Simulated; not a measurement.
Consider the energy of the reaction as written. Reaction: 2 Se (P3₁21) + W (bcc) → cell A. Negative: the products are lower in energy.

Cell A: a layer of WSe2 (P6₃/mmc), 3 atoms, hexagonal cell of 3.28 Å (9.3 Å²), symmetry P-6m2, 3.4 Å thick under 16 Å of vacuum, in-plane vectors held at the crystal's; planes from bottom to top: Se | W | Se; all atoms within 0.5 Å of the crystal's sites, so no reconstruction; spin state with PBE: run without spin, k-point mesh 10×10×1.
```xyz
3
Lattice="3.2790 0.0000 0.0000 -1.6395 2.8397 0.0000 0.0000 0.0000 18.9449" Properties=species:S:1:pos:R:3 pbc="T T T"
W      1.6395     0.9466     9.4725
Se     0.0000     1.8932     7.7853
Se     0.0000     1.8932    11.1596
```

Reference: Se (P3₁21), 3 atoms in the cell, k-point mesh 12×12×8 on the run's own vectors. Conventional cell: a = b = 4.0658 Å, c = 5.1310 Å, α = β = 90.00°, γ = 120.00°.

Reference: W (bcc, Im-3m), 1 atom in the cell; spin state with PBE: run without spin, k-point mesh 26×26×26 on the run's own vectors. Conventional cell: a = b = c = 3.1593 Å, α = β = γ = 90.00°.

Plane-wave PAW calculations with the program, its default PAW set, cutoff 420 eV, 500 eV for r2SCAN. The structures are at rest with PBE+D3(BJ), within the held lattices; other levels are single points on them. HSE06 runs on coarser k-point meshes, mended by the PBE difference between the two meshes. Some cells are metallic or hold partly filled levels, where a hybrid on a coarse mesh is less sure. Neutral cells; Fermi-Dirac smearing of at most 0.10 eV in the solids, energies taken to zero width. The lattices are those relaxed with PBE+D3(BJ), so at other levels the solids can be strained, which adds to the spread. A dispersion term (D3(BJ), or D4 for r2SCAN) was computed beside these levels and is taken off wherever the name lacks it. Nuclei at rest; no vibrational terms. Spin-orbit coupling is left out. The d electrons get no Hubbard U.

Predict the value from PBE.

-1.73 eV, for 2 Se (P3₁21) + W (bcc) → cell A.

List the value at the remaining levels and say how far they part.


```json
[
 {"Functional": "PBE+D3(BJ)", "value (eV)": "-1.34", "less PBE": "0.39"},
 {"Functional": "r2SCAN", "value (eV)": "-1.86", "less PBE": "-0.13"},
 {"Functional": "r2SCAN+D4", "value (eV)": "-1.70", "less PBE": "0.03"},
 {"Functional": "HSE06", "value (eV)": "-2.03", "less PBE": "-0.30"}
]
```

The levels span 0.69 eV, from HSE06 (-2.03) to PBE+D3(BJ) (-1.34).
